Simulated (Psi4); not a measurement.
Psi4 1.11, PBE0/cc-pvdz: dipivaloylmethane (CC(C)(C)C(=O)C=C(O)C(C)(C)C), 33 atoms. The geometry is a generated start, not checked to be a minimum at this level.

task: energy
method: pbe0
basis: cc-pvdz
scf_type: df (default)
guess: auto, which took SAD (default)
diis_max_vecs: 10 (default)
scf_initial_accelerator: adiis (default)
e_convergence: 1e-06 (default)
d_convergence: 1e-06 (default)
dft_radial_points: 75 (default)
dft_spherical_points: 302 (default)
basis functions: 282
grid points: 680695

On 4 threads. Build: conda-forge: OpenMP (LLVM), MKL, Libint2. Single runs; times are not shown.

Values of memory tried: 8 GB, 4 GB, 2 GB, 1 GB, 0.5 GB, 0.3 GB.

### Question
How low can the memory setting go, and what changes on the way?

### Answer
It runs down to 0.3 GB, the lowest tried, with the same result. At 8 GB: SCF: fitted integrals in core. From 1 GB down: SCF: fitted integrals on disk.

| memory | path | peak memory |
|---|---|---|
| 8 GB | SCF: fitted integrals in core | 4.7 GiB |
| 4 GB | SCF: fitted integrals in core | 2.9 GiB |
| 2 GB | SCF: fitted integrals in core | 1.8 GiB |
| 1 GB | SCF: fitted integrals on disk | 1.1 GiB |
| 0.5 GB | SCF: fitted integrals on disk | 0.73 GiB |
| 0.3 GB | SCF: fitted integrals on disk | 0.59 GiB |

Peak memory is the kernel's count for the largest process, libraries included and scratch files not. The peak passes the setting at 1 GB, 0.5 GB, 0.3 GB: it is no hard cap.
